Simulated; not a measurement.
Start from PbTe in the rock salt structure (space group Fm-3m, No. 225).

PbTe is modelled in the cubic space group Fm-3m (No. 225), the rock salt structure, Pearson symbol cF8. Cell: a = b = c = 6.380 Å, α = β = γ = 90.00°. Te on 4b has 6 Pb at 3.190 Å (octahedral). Pb on 4a has 6 Te at 3.190 Å (octahedral). (Neighbours: up to the widest gap in distance over summed covalent radii, below 1.35, at either atom; cation-cation and far metal-metal contacts left out.)
(The calculation used a cell of 2 atoms; values per cell refer to that cell.)

Level of theory: LDA (PAW; 420 eV plane waves; no SOC).

Strains are applied to the cell and any free atomic positions relax.

One change was made to it. Results:

| quantity | base | after |
|---|---|---|
| electron mass | 0.24 mₑ along k, 0.095 mₑ across (at L) | 0.27 mₑ along k, 0.097 mₑ across (at L) |
| energy relative to the base (free energy F) | 0 meV/atom | +17 meV/atom |
| pressure | 0.00 GPa | -2.53 GPa |
| hole mass | 0.33 mₑ along k, 0.065 mₑ across (at L) | 0.41 mₑ along k, 0.082 mₑ across (at L) |
| valley order (the two lowest conduction-band minima on the path, energy above the VBM, named in the base's zone) | L along ⟨111⟩ 0.57 eV; a point along ⟨110⟩, about 0.6 Å⁻¹ from Γ 1.18 eV | L along ⟨111⟩ 0.69 eV; a point along ⟨110⟩, about 0.6 Å⁻¹ from Γ 1.26 eV |

**Question.** Which change produced these results?
A. isotropic strain +2.00 %
B. isotropic strain +1.00 %
C. isotropic strain −2.50 %

**Answer.** A, isotropic strain +2.00 %. For comparison, the valley order in the other runs: isotropic strain −2.50 % gives L along ⟨111⟩ 0.38 eV; a point along ⟨110⟩, about 0.5 Å⁻¹ from Γ 1.06 eV; isotropic strain +1.00 % gives L along ⟨111⟩ 0.63 eV; a point along ⟨110⟩, about 0.6 Å⁻¹ from Γ 1.22 eV.

Spin-orbit coupling, missing from the scalar runs, can matter with Pb and Te. Masses are band curvatures over ±0.01 Å⁻¹ around the edge. Along k means along the line from Γ to the band edge. Whether these cells are dynamically stable was not tested.
